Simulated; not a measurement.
BP under load (space group F-43m), PBEsol, rigid bands run with an electronic-structure code. Condition of this run: hydrostatic pressure 5 GPa (the target of the relaxation). Band gap 1.07 eV, N_c = 4.32e19 cm⁻³ and N_v = 3.88e19 cm⁻³ at 300 K, conductivity masses of 0.331 mₑ (electrons) and 0.390 mₑ (holes). Take k_BT = 0.02585 eV.

**Question.** What built-in voltage has an abrupt junction with N_A = 1e17 and N_D = 1e18 cm⁻³, all dopants ionised?

**Answer.** V_bi = E_g/e − (k_BT/e) ln(N_c N_v/(N_A N_D)) = 1.07 − 0.02585 × 9.73 = 0.82 V, for the computed gap.

**Question.** What thermal injection velocity √(2k_BT/πm) limits a ballistic channel?

**Answer.** 9.35e6 cm/s for electrons and 8.62e6 cm/s for holes, a ratio of √(m_h/m_e) = 1.09, for dilute carriers.

**Question.** Find the intrinsic carrier density and the intrinsic Fermi level.

**Answer.** n_i = √(N_c N_v) exp(−E_g/2k_BT) = 4.09e19 × exp(−20.69) = 4.2e10 cm⁻³. The level lies (k_BT/2) ln(N_v/N_c) = -1 meV from mid-gap (positive towards the conduction band). Each 0.1 eV added to the gap lowers n_i by a factor of 6.9.

Rigid bands with the computed gap; masses take one relaxation time for all states. Spin-orbit coupling is left out; where it splits the top of the valence band, N_v and the p-type Seebeck coefficient come out somewhat high without it.
